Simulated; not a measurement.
Start from Rh in the fcc (Cu type) structure (space group Fm-3m, No. 225; a = 3.8322 Å; relaxed with 0.1 eV smearing). Axes: x, y, z lie along the cube axes.

(Cell as relaxed with PBE.)

Levels (PAW, earlier PAW set): PBE (420 eV, no spin-orbit coupling); r2SCAN (500 eV, no SOC).

Each level relaxes its own structure.

```tsv
base	PBE	r2SCAN
volume per atom	14.07 Å³	13.74 Å³
lattice parameter a	3.832 Å	3.802 Å
band gap	zero	zero
```

Now apply this change: compressive biaxial strain of 0.82 % in the plane normal to [110], as in epitaxy on a mismatched substrate; the out-of-plane cell vector and the atoms relax.

| quantity | PBE | r2SCAN |
|---|---|---|
| ratio −ε⊥/ε∥ | 0.64 | ___ |
| pressure (mean of the normal stresses, compression positive) | 3.0 GPa | ___ |

Predict the r2SCAN column.


- ratio −ε⊥/ε∥, r2SCAN: 0.66
- pressure (mean of the normal stresses, compression positive), r2SCAN: 3.2 GPa

PBE's pressure lies 0.25 GPa below r2SCAN's. Neither level is exact; r2SCAN is the comparison here, not a measurement.

No phonon test of stability was made. All final runs are without spin polarisation.
